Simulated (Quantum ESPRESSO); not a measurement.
**How a calculation on Sr₂Mg (C2/c, 6 atoms in the cell) responds to its settings**

```
CELL_PARAMETERS angstrom
      5.67594    -3.54461     0.00000
      5.67594     3.54461     0.00000
     -4.62077     0.00000     6.45080
ATOMIC_POSITIONS crystal
  Sr 0.80385 0.53935 0.72850
  Sr 0.19615 0.46065 0.27150
  Sr 0.46065 0.19615 0.77150
  Sr 0.53935 0.80385 0.22850
  Mg 0.91082 0.08918 0.25000
  Mg 0.08918 0.91082 0.75000
```

Base run A: LDA (PZ), GBRV 1.5 ultrasoft (LDA) pseudopotentials (Quantum ESPRESSO), self-consistent single point.

Its settings: ecutwfc = 40 Ry; ecutrho = 200 Ry; occupations = smearing; smearing = mp; degauss = 0.0073499 Ry; potentials = {Sr: sr_lda_v1.uspp.F.UPF, Mg: mg_lda_v1.4.uspp.F.UPF}; K_POINTS = automatic 3 3 3 1 1 1; conv_thr = 1e-08 Ry; mixing_beta = 0.5.

The starting cell comes from a database of computed structures (which also holds hypothetical and non-ambient phases and stackings), without a prior relaxation at this level.

ΔF is the free energy per atom less that of run A. 

Run A gave: pressure (GPa) -1.58; largest force (eV/Å) 0.093; k-points 10.

Runs:
- B: K_POINTS = automatic 3 3 2 0 0 0
- C: K_POINTS = automatic 3 3 2 1 1 1
- D: K_POINTS = automatic 3 3 3 0 0 0
- E: K_POINTS = automatic 4 4 3 0 0 0
- F: K_POINTS = automatic 4 4 3 1 1 1
- G: K_POINTS = automatic 4 4 4 0 0 0
- H: K_POINTS = automatic 3 3 3 0 0 1

Problem. What does run F change against A?

Solution. The free energy is nearly the same (within 1 meV/atom), the pressure stays at -1.58 GPa and the largest force goes from 0.093 to 0.058 eV/Å.

Problem. What does run H change against A?

Solution. The free energy goes up by 1.5 meV/atom, the pressure stays near -1.53 GPa while the xx stress (positive for compression) goes from -1.75 to -1.23 GPa and the largest force goes from 0.093 to 0.081 eV/Å.

```csv
run,ΔF (meV/atom),pressure (GPa),largest force (eV/Å),k-points
A,0.00,-1.58,0.093,10
B,9.7,-1.55,0.034,8
C,22.3,-1.62,0.015,6
D,6.5,-1.54,0.042,10
E,10.8,-1.54,0.020,17
F,-0.58,-1.58,0.058,16
G,4.4,-1.56,0.055,24
H,1.45,-1.53,0.081,10
```
